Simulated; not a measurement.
```
CELL_PARAMETERS angstrom
      2.92592     0.00000     0.00000
     -1.46296     2.53392     0.00000
      0.00000     0.00000    36.37445
ATOMIC_POSITIONS crystal
  Au 0.00000 0.00000 0.00005
  Au 0.66667 0.33333 0.06679
  Au 0.33333 0.66667 0.13321
  Au 0.00000 0.00000 0.19995
  Au 0.33333 0.66667 0.26667
  Au 0.66667 0.33333 0.33338
  Au 0.33333 0.66667 0.40012
  Au 0.00000 0.00000 0.46655
  Au 0.66667 0.33333 0.53328
  Au 0.00000 0.00000 0.60000
  Au 0.33333 0.66667 0.66672
  Au 0.00000 0.00000 0.73345
  Au 0.66667 0.33333 0.79988
  Au 0.33333 0.66667 0.86662
  Au 0.66667 0.33333 0.93333
```

These are PBE (plane waves to 420 eV, PAW) values and carry that method's errors. Scalar-relativistic, without spin–orbit coupling. Its k-point mesh 27×27×3, Fermi–Dirac width 0.1 eV.

**Question.** Which polytype is this, and how does it compare with the cubic form?

**Answer.** Au 15R (hcchc), stacking ACBABCBACABACBC, hexagonality 40 %, space group R-3m (a stacking that need not occur in nature); +2 meV/atom against 3C, layer spacing over a = 0.8288 (ideal 0.8165).
